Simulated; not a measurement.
Several settings converged on AlB2 (P6/mmm, 3 atoms in the cell)

```
AlB2
1.0
    1.50049    -2.59892     0.00000
    1.50049     2.59892     0.00000
    0.00000     0.00000     3.25022
Al B
1 2
Direct
  0.00000   0.00000   0.00000
  0.33333   0.66667   0.50000
  0.66667   0.33333   0.50000
```

Base method: PBEsol, PAW files made with PBE (plane waves).

Base settings: basis.ecutwfc = 30.9 Ry; kpoints.mp_grid.grid = 13 13 10; hamiltonian.xc = pbesol; hamiltonian.pseudopotentials = {kind: paw} (the program's default PAW files); scf.occupations.method = gaussian; scf.occupations.width = 0.0073 Ry.

The count of work is k-points × plane waves × bands × iterations; it is no time. Core times come from one kind of shared machine, to one figure; runs under 30 s give none.

**Zone-centre phonons against the cutoff**

In this ladder: phonons.method = dfpt.

The mesh stays at the base's, so the ladder's end is converged at best in this setting alone.

Frequencies are those of the unrelaxed cell, without the LO-TO term of polar crystals.

Only quantities that move along the ladder and can be compared are tabulated.

```tsv
basis.ecutwfc	highest zone-centre frequency (cm⁻¹)	lowest optical frequency (cm⁻¹)
15.4 Ry	1013.3	285.8
18.4 Ry	973.1	281.8
21.7 Ry	941.1	304.5
26.1 Ry	937.8	303.7
30.9 Ry	939.8	301.5
37.1 Ry	940.0	301.6
46.3 Ry	939.9	301.5
```

Coarsest basis.ecutwfc that holds the highest zone-centre frequency within 1 cm⁻¹ of the last step, with all finer ones: 30.9 Ry; the step before is off by 2.1 cm⁻¹.

Coarsest basis.ecutwfc that holds the lowest optical frequency within 2 cm⁻¹ of the last step, with all finer ones: 30.9 Ry; the step before is off by 2.2 cm⁻¹.

**The q mesh of the phonons**

In this ladder: kpoints.mp_grid.grid = 12 12 12; phonons.method = dfpt.

Only quantities that move along the ladder and can be compared are tabulated.

Thermal sums run over frequencies interpolated from this q mesh.

```tsv
phonons.qmesh	zero-point energy (meV/atom)	vibrational free energy at 300 K (meV/atom)	core time / last (rough)
1 1 1	86.78	70.04	–
2 2 2	92.73	77.99	0.05
3 3 3	92.93	78.47	0.1
4 4 4	93.30	79.06	0.3
6 6 6	93.39	79.20	1
```

Coarsest phonons.qmesh that holds the zero-point energy within 0.5 meV/atom of the last step, with all finer ones: 3 3 3, at about 0.1 of the last step's time; the step before is off by 0.65 meV/atom.

Coarsest phonons.qmesh that holds the vibrational free energy at 300 K within 0.5 meV/atom of the last step, with all finer ones: 4 4 4, at about 0.3 of the last step's time; the step before is off by 0.73 meV/atom.

**The size of a vacancy's supercell**

On AlB2 (P6/mmm, 3 atoms in the cell), and larger cells.

Steps: 1 x 1 x 1 supercell, one B atom taken out, nothing relaxed; 2 x 1 x 1 supercell, one B atom taken out, nothing relaxed; and so on, with the mesh thinned in proportion.

Only quantities that move along the ladder and can be compared are tabulated.

```csv
atoms,energy of the cell with the vacancy less the whole one (holds the removed atom on the program's zero: only its change counts) (eV),count of work / last,core time / last (rough)
3,154.544,0.012,–
6,154.781,0.088,–
12,154.836,0.061,–
24,154.853,0.12,–
36,154.960,0.62,0.4
54,154.991,0.39,0.3
81,155.031,1.0,1
```

State of the energy of the cell with the vacancy less the whole one (holds the removed atom on the program's zero: only its change counts) at the end of the ladder: still drifting one way, by 0.071 eV over the last two steps, so the last step is no safe reference.

On the base run: the starting cell has typed, rounded lattice constants, without a prior relaxation at this level. Its lattice was rescaled by up to half a per cent.

Keys are those of the program.
